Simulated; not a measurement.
Worked example: self-consistent single point of InN (P6_3mc, 12 atoms in the cell) in the unnamed code.

Level of theory: PBE with spin-orbit coupling, PAW files (plane waves; the unnamed code).

```
InN
1.0
    3.50472     0.00000     0.00000
   -1.75236     3.03518     0.00000
    0.00000     0.00000    17.19752
In N
6 6
Cartesian
  0.00000   0.00000   0.00000
  0.00000   0.00000   8.59876
  1.75236   1.01172  14.32983
  0.00000   2.02345   5.73107
  1.75236   1.01172   2.86339
  0.00000   2.02345  11.46215
  0.00000   0.00000  15.04095
  0.00000   0.00000   6.44219
  1.75236   1.01172  12.17326
  0.00000   2.02345   3.57450
  1.75236   1.01172   0.71370
  0.00000   2.02345   9.31246
```

Reference input (self-consistent single point, DFT, PBE, plane waves, PAW files): kpoints.mp_grid.grid = 9 9 2; hamiltonian.xc = pbe; hamiltonian.pseudopotentials = {kind: paw} (the program's default PAW files); scf.occupations.method = cold; scf.occupations.width = 0.1 eV. This run's input differs from it in these lines:

Unnamed-code input:
```diff
@@ -23,3 +23,6 @@
   xc: pbe
-  pseudopotentials: { paw: { folder: ./paw }, kind: paw }
+  pseudopotentials: { paw: { folder: ./paw }, kind: paw_fr }
+magnetization:
+  noncollinear: true
+  spin_orbit: true
 scf:
```

The program printed (abridged):

```
SCF iter   1: F=—  HF=-35904.807070 eV  |F-HF|=—  |Δ(HF+E_count)|=         —  Δρ=7.57e-2  dr2=1.40e1  dr2_m=0.00e0 (ungated)  ethr=3.10e-3  |M|=0.00e0 ∫|m|=0.00e0 μB  |m|>n=0.0e0 m-floor=0.0e0 τ_xc=0.0e0  β_m=0.30  ⟨swp⟩=6.0  Hψ=13927  notcnv=0  defer=23
all-band conjugate gradients solve this SCF's bands
preconditioner: auto → Resta (q_TF=auto, 2.499 Å⁻¹)
   [... lines left out ...]
SCF iter  11: F=—  HF=-35901.342602 eV  |F-HF|=—  |Δ(HF+E_count)|=   1.37e-7  S|Δr|=    0.00e0  Δρ=4.94e-6  dr2=1.80e-7  dr2_m=0.00e0 (ungated)  ethr=8.40e-10  |M|=0.00e0 ∫|m|=0.00e0 μB  |m|>n=0.0e0 m-floor=0.0e0 τ_xc=0.0e0  β_m=0.99  ⟨swp⟩=2.0  [...]
SCF iter  12: F=-35901.342602 eV  HF=-35901.342602 eV  |F-HF|=1.89e-8  |Δ(HF+E_count)|=   9.12e-9  S|Δr|=    0.00e0  Δρ=3.19e-6  dr2=3.24e-8  dr2_m=0.00e0 (ungated)  ethr=9.26e-11  |M|=0.00e0 ∫|m|=0.00e0 μB  |m|>n=0.0e0 m-floor=0.0e0 τ_xc=0.0e0  [...]
SCF 1 converged in 12 iterations: F = -35901.342602 eV  dr2 = 3.24e-8
Stability not checked (fill_not_monotonic)
Magnetization: |M| = 0.0000 μB,  M = (+0.0000, +0.0000, +0.0000) μB
Absolute magnetization: 0.0000 μB (∫|m|)
  site 0: m = (+0.0000, +0.0000, +0.0000) μB, |m| = 0.0000 μB  (R = 0.89 Å)
  site 1: m = (+0.0000, +0.0000, +0.0000) μB, |m| = 0.0000 μB  (R = 0.89 Å)
  site 2: m = (+0.0000, +0.0000, +0.0000) μB, |m| = 0.0000 μB  (R = 0.88 Å)
  site 3: m = (+0.0000, +0.0000, +0.0000) μB, |m| = 0.0000 μB  (R = 0.88 Å)
  site 4: m = (+0.0000, +0.0000, +0.0000) μB, |m| = 0.0000 μB  (R = 0.88 Å)
   [... lines left out ...]
Free energy (F): -35901.342602 eV
Fermi energy:    9.841391 eV
   [... lines left out ...]
  atom  12  N      0.00000000     0.00000000    -0.03484430
--- Stress (GPa, compression-positive) ---
        7.679547       0.000000       0.000000
       -0.000000       7.679547       0.000000
       -0.000000       0.000000       6.554620
  P = ⅓ Tr σ = 7.3046 GPa (73.046 kbar)
  The stress holds the Pulay correction. Without it, at fixed plane waves, as pw.x and ABINIT print it: P = 7.1047 GPa
```

The run converged in 12 iterations. Against the reference run the pressure hardly changes (7.40 to 7.30 GPa) and the largest force stays at 0.103 eV/Å.

The starting cell was generated: these elements placed on a structure prototype, without a prior relaxation; it need not be a known phase or ordering of this composition. Its lattice was rescaled by a random factor within 2.5 % of one. With a pressure of about 7 GPa the cell is away from its equilibrium volume at this level. The unnamed code's pressure includes its estimate of the finite-basis (Pulay) stress. The run gives no clean gap (levels at the Fermi energy touch, overlap or are partly filled at this smearing), which alone does not show that the compound is a metal.

Cost on one core of a shared machine: roughly 3 min.
